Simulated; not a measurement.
H2 on the 1x1 (101) (indexed on the two-atom tetragonal cell) surface of TiAl (cut with top plane Al + Ti), one in a 2x1 cell, energies for each (28.0 Å²). Energies are against H2(g), without zero-point or thermal terms; each row is named by its start. All starts are intact H2; separated H atoms were not tried.

All values below come from PBE with D3(BJ) dispersion (plane waves to 420 eV, PAW).

Slab: 16 atoms plus the H2, 7.1 Å thick at the start under the adsorbate (thin: gaps and levels are the slab's own); k 5x6x1, smearing 0.1 eV, dipole-corrected; 8 atoms held, the rest relaxed; each run with such symmetry as its start has; no spin, no spin-orbit, no U.

A negative adsorption energy means that the adsorbate is more stable on the surface than in its reference. Heights count from the host atoms within 0.3 Å of the top one.

| starting site | E_ads (eV) | height (Å) | nearest host atom (Å) | bonded to | Δ work function (eV) | lateral drift (Å) |
|---|---|---|---|---|---|---|
| top Al | -0.04 | 3.79 | Al 3.75 | none within bonding distance | -0.03 | 0.1 |
| top Ti | -0.69 | 1.69 | Ti 1.89 | 1 Ti, by both H (H–H 0.88 Å, still a molecule) | -0.10 | 0.3 |
| hollow Al-Ti-Ti over Al at depth 2.4 Å | -0.06 | 3.34 | Ti 3.56 | none within bonding distance | -0.13 | 0.9 |
